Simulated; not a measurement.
**(Hf,Y)(O,F)O: HfYFO3**

A 24-atom cell of (Hf,Y)(O,F)O started in the polar orthorhombic (Pca2_1) structure, site fractions Hf 0.500, Y 0.500, O 0.500, F 0.500, short-range order 0.00 among the nearest mixed sites of the first mixed sublattice (0 is random, a negative value favours unlike neighbours), space group P1 at the end. The cell isn't a random alloy, though: in the third shell of the same sublattice the order is -1.00 (only unlike pairs), and O and F are partly ordered too. The results hold for this one arrangement.

The mixing enthalpy and Vegard's line are taken against equal parts of the end members HfO2 and YFO in the polar orthorhombic (Pca2_1) type (which need not be the stable form of every end member), relaxed in the same cell and mesh.

Values marked by level come from PBE (plane waves to 420 eV, PAW); PBE with spin-orbit coupling (plane waves to 420 eV, PAW); HSE06 (plane waves to 420 eV, PAW). Geometries and values that name no level are of the first. Values not marked SOC have no spin–orbit coupling; PBE gaps are too small against experiment. Its k-point mesh 4×4×4, Fermi–Dirac width 0.01 eV. HSE06 ran on meshes of its own (3×3×3); its edges and gaps are taken over the mesh and over extra points off it, mostly where PBE has its edges.

```
Quantity                                                                                               Result
----------------------------------------------------------  -------------------------------------------------
volume per atom                                                                                      12.66 Å³
Hf–O bonds (within 1.22 times the sum of covalent radii)         2.168 Å on average, from 1.987 to 2.413 (23)
O–Y bonds (within 1.22 times the sum of covalent radii)          2.301 Å on average, from 2.130 to 2.497 (21)
F–Y bonds (within 1.22 times the sum of covalent radii)           2.298 Å on average, from 2.213 to 2.351 (7)
F–Hf bonds (within 1.22 times the sum of covalent radii)          2.295 Å on average, from 2.167 to 2.415 (5)
mixing enthalpy per site of the first mixed sublattice                                                179 meV
departure of the mean lattice parameter from Vegard's line  under 0.15 %, inside the noise of the relaxations
PBE gap over the mesh and listed points off it                                                        4.47 eV
HSE06 gap (3×3×3 mesh)                                                                                6.10 eV
PBE+SOC gap over the mesh and listed points off it                                                    4.43 eV
```

```xyz
24
Lattice="0.0239 5.2661 5.3016 -0.0106 -5.2541 5.2898 5.4344 -5.2421 0.0011" Properties=species:S:1:pos:R:3 pbc="T T T"
Hf     0.1538    -3.8705     6.5450
Y      0.1252     1.5330     6.5069
Hf     5.2889    -6.7984     3.8557
Y      5.3230    -1.3725     3.9186
Hf     2.6507     1.4481     3.7919
Y      2.5396    -3.7123     3.9832
Y      2.9203    -1.3852     6.4877
Hf     2.7810    -6.7875     6.5765
O      2.1392    -4.9798     7.3522
F      1.8036     0.2683     7.4977
F      3.5378    -5.6237     4.7780
O      3.4375    -0.1549     4.6624
F      0.6919     0.2949     4.6083
O      0.8053    -4.9169     4.8952
O      4.7030    -5.4587     2.2370
F      4.7201    -5.6527     7.1523
O      4.0614    -2.7966     7.9807
O      3.9044    -2.7175     2.4803
O      1.6109     2.6894     5.2276
O      1.3118    -2.2901     5.1954
O      4.1986    -7.9989     5.2273
O      4.1520    -2.7549     5.2255
O      1.2415    -2.6249     7.8585
O      1.2528    -2.3600     2.5525
```
